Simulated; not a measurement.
# A computed series for MoS2: carrier doping

Base system: MoS₂ (space group R3m, No. 160; a = 3.153 Å, c = 17.991 Å (hexagonal axes); layered, stacked along the Cartesian z axis).

Carriers are added at fixed cell with a uniform background; the Fermi–Dirac width is that of 300 K.

Levels (PAW): PBE-D3(BJ) (420 eV, scalar-relativistic without spin-orbit coupling); r2SCAN+rVV10 (500 eV, no spin-orbit coupling).

The base cell above is that of PBE-D3(BJ); each level relaxes its own structures.

```json
[
 {"case": "electrons 2.0×10^21 cm⁻³", "shift of the gap caused by the change, PBE-D3(BJ)": "-0.02 eV", "shift of the gap caused by the change, r2SCAN+rVV10": "-0.01 eV"},
 {"case": "electrons 3.0×10^21 cm⁻³", "shift of the gap caused by the change, PBE-D3(BJ)": "-0.02 eV", "shift of the gap caused by the change, r2SCAN+rVV10": "-0.01 eV"},
 {"case": "electrons 5.0×10^21 cm⁻³", "shift of the gap caused by the change, PBE-D3(BJ)": "-0.04 eV", "shift of the gap caused by the change, r2SCAN+rVV10": "-0.03 eV"},
 {"case": "electrons 7.0×10^21 cm⁻³", "shift of the gap caused by the change, PBE-D3(BJ)": "-0.05 eV", "shift of the gap caused by the change, r2SCAN+rVV10": "-0.04 eV"},
 {"case": "holes 2.0×10^21 cm⁻³", "shift of the gap caused by the change, PBE-D3(BJ)": "+0.03 eV", "shift of the gap caused by the change, r2SCAN+rVV10": "-0.04 eV"},
 {"case": "holes 3.0×10^21 cm⁻³", "shift of the gap caused by the change, PBE-D3(BJ)": "+0.04 eV", "shift of the gap caused by the change, r2SCAN+rVV10": "-0.06 eV"},
 {"case": "holes 5.0×10^21 cm⁻³", "shift of the gap caused by the change, PBE-D3(BJ)": "+0.05 eV", "shift of the gap caused by the change, r2SCAN+rVV10": "-0.08 eV"},
 {"case": "holes 7.0×10^21 cm⁻³", "shift of the gap caused by the change, PBE-D3(BJ)": "+0.05 eV", "shift of the gap caused by the change, r2SCAN+rVV10": "-0.09 eV"}
]
```

The two levels differ by at most about 0.14 eV. They disagree on the sign of the shift under hole doping: the gap widens with PBE-D3(BJ) and narrows with r2SCAN+rVV10. Under electron doping it narrows with both.

Carriers are added with a uniform compensating background; total energy and stress of such cells depend on the potential's zero and are not compared; many-body gap narrowing is missing at this level. No phonon test of stability was made.
